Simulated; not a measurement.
Rutile NiF2, treated with PBE (hard PAW).

Run with plane-wave cutoff 1050 eV, 8×8×12 k mesh (along the axes of the cell as run), Fermi–Dirac smearing 0.05 eV, magnetic order afm, spin-polarised with opposed moments.

Computed at the level's own relaxed cell.

**Question.** Estimate the equilibrium volume per atom, equilibrium lattice constant a, c axis length and band gap that the calculation returns.

**Answer.** 
- equilibrium volume per atom = 11.50 Å³/atom
- equilibrium lattice constant a = 4.721 Å
- c axis length = 3.096 Å
- band gap = 1.36 eV (on the SCF k mesh)

Note: the magnetic order was assumed, not searched for or taken from measurement.

Computed values are for the static lattice.

The program is a quantum-chemistry and plane-wave code.
